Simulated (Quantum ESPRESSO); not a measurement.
Output of a Quantum ESPRESSO run (abridged):

```
     Message from routine setup:
     using ibrav=0 with symmetry is DISCOURAGED, use correct ibrav instead
     G-vector sticks info
     --------------------
     sticks:   dense  smooth     PW     G-vecs:    dense   smooth      PW
     Sum         757     379    121                42179    14921    2613

     bravais-lattice index     =            0
     lattice parameter (alat)  =       5.8896  a.u.
     unit-cell volume          =     436.3339 (a.u.)^3
     number of atoms/cell      =            6
     number of atomic types    =            3
     number of electrons       =        53.00
     number of Kohn-Sham states=           32
     kinetic-energy cutoff     =      40.0000  Ry
     charge density cutoff     =     320.0000  Ry
     scf convergence threshold =      1.0E-10
     mixing beta               =       0.7000
     number of iterations used =            8  plain     mixing
     Exchange-correlation= SLA  PW   PSX  PSC
                           (   1   4  10   8   0   0   0)

     crystal axes: (cart. coord. in units of alat)
               a(1) = (   1.000000   0.000000   0.000000 )
               a(2) = (  -0.500000   0.866025   0.000000 )
               a(3) = (   0.000000   0.000000   2.466220 )

     reciprocal axes: (cart. coord. in units 2 pi/alat)
               b(1) = (  1.000000  0.577350 -0.000000 )
               b(2) = (  0.000000  1.154701  0.000000 )
               b(3) = (  0.000000 -0.000000  0.405479 )

     ./ta_pbesol_v1.uspp.F.UPF
     Pseudo is Ultrasoft + core correction, Zval = 13.0
     Using radial grid of  921 points,  7 beta functions with:
     Q(r) pseudized with  6 coefficients,  rinner =    1.300   1.300   1.300
                                                       1.300   1.300   1.300
                                                       1.300

     ./mo_pbesol_v1.uspp.F.UPF
     Pseudo is Ultrasoft + core correction, Zval = 14.0
   [... lines left out ...]

   Crystallographic axes

     site n.     atom                  positions (cryst. coord.)
         1        Ta     tau(   1) = (  0.0000000  0.0000000  0.0000000  )
         2        Mo     tau(   2) = (  0.3333333  0.6666667  0.6692300  )
         3        Mo     tau(   3) = (  0.6666667  0.3333333  0.3307700  )
         4        C      tau(   4) = (  0.0000000  0.0000000  0.5000000  )
         5        C      tau(   5) = (  0.3333333  0.6666667  0.1679200  )
         6        C      tau(   6) = (  0.6666667  0.3333333  0.8320800  )

     number of k points=    69  Methfessel-Paxton smearing, width (Ry)=  0.0100
                       cart. coord. in units 2pi/alat
        k(    1) = (   0.0000000   0.0000000   0.0000000), wk =   0.0034722
        k(    2) = (   0.0000000   0.0000000   0.1013697), wk =   0.0069444
        k(    3) = (   0.0000000   0.0000000  -0.2027394), wk =   0.0034722
   [... 66 lines left out ...]

     Dense  grid:    42179 G-vectors     FFT dimensions: (  36,  36,  90)

     Smooth grid:    14921 G-vectors     FFT dimensions: (  24,  24,  60)

     Initial potential from superposition of free atoms

     starting charge      52.9969, renormalised to      53.0000

     negative rho (up, down):  9.399E-02 0.000E+00
     Self-consistent Calculation

     iteration #  1     ecut=    40.00 Ry     beta= 0.70
     Davidson diagonalization with overlap

---- Real-time Memory Report at c_bands before calling an iterative solver
           295 MiB given to the printing process from OS
           106 MiB allocation reported by mallinfo(arena+hblkhd)
------------------
     ethr =  1.00E-02,  avg # of iterations =  2.0

     negative rho (up, down):  9.678E-02 0.000E+00

     total energy              =    -454.11989386 Ry
     estimated scf accuracy    <       1.49591042 Ry

     iteration #  2     ecut=    40.00 Ry     beta= 0.70
     Davidson diagonalization with overlap

---- Real-time Memory Report at c_bands before calling an iterative solver
           388 MiB given to the printing process from OS
           148 MiB allocation reported by mallinfo(arena+hblkhd)
------------------
     ethr =  2.82E-03,  avg # of iterations =  4.4

     negative rho (up, down):  9.766E-02 0.000E+00

     total energy              =    -454.16252996 Ry
   [... lines left out ...]
     estimated scf accuracy    <       2.04806278 Ry

   [... 9 blocks of this kind left out ...]

     iteration # 13     ecut=    40.00 Ry     beta= 0.70
     Davidson diagonalization with overlap

---- Real-time Memory Report at c_bands before calling an iterative solver
           392 MiB given to the printing process from OS
           152 MiB allocation reported by mallinfo(arena+hblkhd)
------------------
     ethr =  1.44E-12,  avg # of iterations =  5.4

     negative rho (up, down):  9.907E-02 0.000E+00

     total energy              =    -454.92594129 Ry
     estimated scf accuracy    <          4.4E-09 Ry

     iteration # 14     ecut=    40.00 Ry     beta= 0.70
     Davidson diagonalization with overlap

---- Real-time Memory Report at c_bands before calling an iterative solver
           392 MiB given to the printing process from OS
           152 MiB allocation reported by mallinfo(arena+hblkhd)
------------------
     ethr =  1.44E-12,  avg # of iterations =  4.4

     negative rho (up, down):  9.907E-02 0.000E+00
     End of self-consistent calculation

          k = 0.0000 0.0000 0.0000 (  1835 PWs)   bands (ev):

   -48.9434 -42.0699 -42.0390 -16.3447 -16.1794 -15.9899 -15.9899 -15.9643
   -15.9643 -15.4918 -15.2174 -15.2174   5.4468   7.8609   8.0386  13.0689
    13.3512  14.7177  14.7177  14.7500  14.7500  17.7339  17.7665  17.7665
    19.3568  19.3630  19.3630  19.4229  19.4229  19.5968  19.5968  20.8566

     occupation numbers
     1.0000   1.0000   1.0000   1.0000   1.0000   1.0000   1.0000   1.0000
     1.0000   1.0000   1.0000   1.0000   1.0000   1.0000   1.0000   1.0000
     1.0000   1.0000   1.0000   1.0000   1.0000   1.0000   1.0000   1.0000
     1.0000   1.0000   1.0000   1.0000   1.0000   1.0117   1.0117  -0.0000

          k = 0.0000 0.0000 0.1014 (  1847 PWs)   bands (ev):

   -48.9434 -42.0699 -42.0390 -16.3868 -16.1205 -15.9903 -15.9903 -15.9639
   -15.9639 -15.5093 -15.2174 -15.2174   5.6061   7.0226   8.9269  12.0353
    14.2961  14.2961  14.5270  15.4432  15.4432  17.1224  17.5568  17.5568
    18.3071  18.3071  19.2195  19.2195  19.6315  20.4733  20.9864  20.9864

     occupation numbers
     1.0000   1.0000   1.0000   1.0000   1.0000   1.0000   1.0000   1.0000
     1.0000   1.0000   1.0000   1.0000   1.0000   1.0000   1.0000   1.0000
     1.0000   1.0000   1.0000   1.0000   1.0000   1.0000   1.0000   1.0000
     1.0000   1.0000   1.0000   1.0000   1.0221  -0.0000  -0.0000  -0.0000

   [... 67 blocks of this kind left out ...]

     the Fermi energy is    19.8520 ev

!    total energy              =    -454.92594129 Ry
     estimated scf accuracy    <          6.9E-11 Ry
     smearing contrib. (-TS)   =       0.00013048 Ry
     internal energy E=F+TS    =    -454.92607176 Ry

     The total energy is F=E-TS. E is the sum of the following terms:
     one-electron contribution =     -39.32521132 Ry
     hartree contribution      =      52.68397609 Ry
     xc contribution           =     -91.27416570 Ry
     ewald contribution        =    -377.01067083 Ry

     convergence has been achieved in  14 iterations

     negative rho (up, down):  9.907E-02 0.000E+00

     Forces acting on atoms (cartesian axes, Ry/au):

     atom    1 type  1   force =     0.00000000   -0.00000000    0.00000000
     atom    2 type  2   force =    -0.00000000   -0.00000000    0.00700508
     atom    3 type  2   force =    -0.00000000   -0.00000000   -0.00700508
     atom    4 type  3   force =    -0.00000000    0.00000000    0.00000000
     atom    5 type  3   force =     0.00000000    0.00000000    0.00436694
     atom    6 type  3   force =     0.00000000    0.00000000   -0.00436694

     Total force =     0.011674     Total SCF correction =     0.000023

     negative rho (up, down):  9.907E-02 0.000E+00
          total   stress  (Ry/bohr**3)                   (kbar)     P=     -119.43
  -0.00082546   0.00000000   0.00000000         -121.43        0.00        0.00
   0.00000000  -0.00082546   0.00000000            0.00     -121.43        0.00
   0.00000000   0.00000000  -0.00078465            0.00        0.00     -115.43

   JOB DONE.
```

**Question.** Write an input that gives this output.

**Answer.** Other spellings and defaults could give the same log, and not every line can be read from it. The input that was run (DFT, PBEsol, plane waves, GBRV 1.5 ultrasoft (PBESOL) pseudopotentials):

```fortran
&control
 calculation = 'scf'
 prefix = 'TaMo2C3'
 outdir = './out'
 pseudo_dir = './'
 verbosity = 'high'
 tprnfor = .true.
 tstress = .true.
/
&system
 ibrav = 0
 nat = 6
 ntyp = 3
 ecutwfc = 40
 ecutrho = 320
 occupations = 'smearing'
 smearing = 'methfessel-paxton'
 degauss = 0.0099958
/
&electrons
 conv_thr = 1.0d-10
/
ATOMIC_SPECIES
Ta   180.9479  ta_pbesol_v1.uspp.F.UPF
Mo    95.9500  mo_pbesol_v1.uspp.F.UPF
C     12.0110  c_pbesol_v1.2.uspp.F.UPF
ATOMIC_POSITIONS crystal
Ta    0.000000000    0.000000000    0.000000000
Mo    0.333333333    0.666666667    0.669230000
Mo    0.666666667    0.333333333    0.330770000
C     0.000000000    0.000000000    0.500000000
C     0.333333333    0.666666667    0.167920000
C     0.666666667    0.333333333    0.832080000
K_POINTS automatic
12 12 4  0 0 0
CELL_PARAMETERS angstrom
   3.116639761     0.000000000     0.000000000
  -1.558319880     2.699089207     0.000000000
   0.000000000     0.000000000     7.686320000
```

The starting cell comes from a database of computed structures (which also holds hypothetical and non-ambient phases and stackings), without a prior relaxation at this level. Spin polarisation is off. With a pressure of about -12 GPa the cell is away from its equilibrium volume at this level.
